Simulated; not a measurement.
O interstitial started as a split pair with O in rock-salt CaO (start: split with O; 64-site cell, 2×2×2 shifted sampling). The numbers are results of PBE, PAW (plane waves to 420 eV), not measurements. Total energies of the localised charge states, counted from that of charge 0, and their image corrections (point charge with alignment); the host's valence-band maximum lies at 7.525 eV on the cells' energy zero and its gap is 3.66 eV.

```json
[
 {"charge": "0", "moment (μB)": "0.0", "E − E(first) (eV)": "0.000", "correction (eV)": "0.000"},
 {"charge": "−1", "moment (μB)": "1.0", "E − E(first) (eV)": "9.907", "correction (eV)": "0.010"},
 {"charge": "−2", "moment (μB)": "not spin-polarised", "E − E(first) (eV)": "18.888", "correction (eV)": "0.290"}
]
```

**Question.** Derive the transition levels above the valence-band maximum and say which of them are thermodynamic.

**Answer.** A level is the Fermi energy at which two charges have equal formation energy: ε(q/q′) = [E(q′) + corr(q′) − E(q) − corr(q)] / (q − q′) − E_VBM.
ε(0/−1) = [(9.907 + 0.010) − (0.000 + 0.000)] / 1 − 7.525 = 2.39 eV
ε(−1/−2) = [(18.888 + 0.290) − (9.907 + 0.010)] / 1 − 7.525 = 1.74 eV
Charge −1 lies above the lower envelope where its neighbours cross, so the level that counts is ε(0/−2) = [(18.888 + 0.290) − (0.000 + 0.000)] / 2 − 7.525 = 2.06 eV.
Thermodynamic levels at least 0.1 eV inside the gap: (0/−2) at 2.06 eV. They hold to tenths of an eV in this cell. Charges with a result: +1, 0, −1, −2. Others weren't obtained, and one of them could lie lower, also by skipping a charge. Charge +1 has its level within 0.1 eV of a band edge or past it. The geometries come from one start. Flagged in the runs: a doubtful potential alignment, a strain field that reaches the edge of the cell.
